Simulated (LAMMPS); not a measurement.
An MD run on a melt made from Cu (fcc) with 50 % of Cu sites Ni, 4000 atoms, at 1770 K and 0 GPa, brought to that temperature within a few picoseconds.

Level of theory: classical MD, pair style eam/alloy, file CuNi.eam.alloy, run in LAMMPS.

| t (ps) | Green-Kubo integral (mPa s) |
|---|---|
| 0.004000 | 0.279 |
| 0.008000 | 0.460 |
| 0.01200 | 0.633 |
| 0.01600 | 0.797 |
| 0.02000 | 0.951 |
| 0.02400 | 1.09 |
| 0.03200 | 1.34 |
| 0.04000 | 1.55 |
| 0.04800 | 1.71 |
| 0.05600 | 1.85 |
| 0.07200 | 2.06 |
| 0.08800 | 2.21 |
| 0.1040 | 2.31 |
| 0.1280 | 2.44 |
| 0.1560 | 2.53 |
| 0.1880 | 2.60 |
| 0.2280 | 2.65 |
| 0.2800 | 2.75 |
| 0.3400 | 2.87 |
| 0.4120 | 2.94 |
| 0.5000 | 2.98 |
| 0.6080 | 3.09 |
| 0.7360 | 3.23 |
| 0.8920 | 3.31 |
| 1.084 | 3.13 |
| 1.316 | 3.10 |
| 1.596 | 3.21 |
| 1.936 | 3.25 |
| 2.348 | 3.64 |
| 2.852 | 4.10 |
| 3.460 | 3.76 |
| 4.196 | 3.66 |
| 5.092 | 4.04 |
| 6.176 | 3.84 |
| 7.496 | 3.96 |

State found: liquid.

Problem. Read off the shear viscosity (Green-Kubo) from the first plateau, between about 0.7 and 2 ps.

Solution. The viscosity is taken from the first plateau of the integral. At later times the integral gathers noise; here it drifts up to about 4 mPa s, so the true uncertainty may be larger than the error bar given. shear viscosity (Green-Kubo): 3.2 ± 0.3 mPa s.

Caution: a run this short can hold a crystal over, or a liquid under, the potential's melting point.
